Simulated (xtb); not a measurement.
xtb 6.7.1, GFN2-xTB: Ga2(mu-OMe)2(Me)4 (C[O][Ga]([CH3])[CH3].C[O][Ga]([CH3])[CH3]), 28 atoms. The geometry is a generated start, not checked to be a minimum at this level.

| Quantity | Value |
|---|---|
| method | GFN2-xTB |
| --acc | 1 (default) |
| --etemp (K) | 300 (default) |
| detailed input (--input) | none: ANC optimiser, Lindh (1995) Hessian, microcycle=20, maxdispl=1.0, hlow=0.01 (default) |
| basis functions | 70 |
| valence electrons | 60 |

```xyz
28

Ga     1.5474    -0.0700     0.0036
Ga    -1.5455     0.0737    -0.0245
O      0.0608     1.2570     0.0945
C      0.1383     2.6539     0.2989
H      1.0668     2.9001     0.8249
H      0.1248     3.1862    -0.6579
H     -0.7124     2.9909     0.8997
C      2.4014    -0.1437     1.8501
H      2.8866    -1.1067     2.0186
H      1.6432    -0.0034     2.6231
H      3.1608     0.6309     1.9694
C      2.2722    -0.0545    -1.8986
H      2.9833    -0.8635    -2.0710
H      2.7855     0.8855    -2.1110
H      1.4494    -0.1610    -2.6087
O     -0.0642    -1.2602    -0.0068
C     -0.1418    -2.6652    -0.1354
H     -1.1582    -2.9527    -0.4256
H      0.5590    -3.0154    -0.9000
H      0.1037    -3.1524     0.8134
C     -2.4268     0.0739     1.8106
H     -3.0395    -0.8192     1.9501
H     -3.0759     0.9413     1.9457
H     -1.6629     0.0890     2.5913
C     -2.2435     0.1386    -1.9377
H     -2.5359    -0.8561    -2.2836
H     -1.4621     0.5123    -2.6032
H     -3.1143     0.7905    -2.0300
```

The structure is relaxed from this start with --opt LEVEL for the levels crude, sloppy, loose, lax, normal, tight, vtight, extreme, once each. Up to the end of the extreme run atoms move by at most 0.50 Å along an axis.

### Question
Which level is enough to come within 1 meV of the tightest end point?

### Answer
tight: 40 cycles against 61, ending 0.14 meV above.

```json
[
 {"level": "crude", "cycles": "1", "energy above the extreme run (meV)": "5.8", "gradient norm (eV/Å)": "0.081"},
 {"level": "sloppy", "cycles": "1", "energy above the extreme run (meV)": "5.8", "gradient norm (eV/Å)": "0.081"},
 {"level": "loose", "cycles": "1", "energy above the extreme run (meV)": "5.8", "gradient norm (eV/Å)": "0.081"},
 {"level": "lax", "cycles": "1", "energy above the extreme run (meV)": "5.8", "gradient norm (eV/Å)": "0.081"},
 {"level": "normal", "cycles": "13", "energy above the extreme run (meV)": "3.1", "gradient norm (eV/Å)": "0.025"},
 {"level": "tight", "cycles": "40", "energy above the extreme run (meV)": "0.14", "gradient norm (eV/Å)": "0.010"},
 {"level": "vtight", "cycles": "51", "energy above the extreme run (meV)": "0.017", "gradient norm (eV/Å)": "0.0080"},
 {"level": "extreme", "cycles": "61", "energy above the extreme run (meV)": "—", "gradient norm (eV/Å)": "0.0015"}
]
```
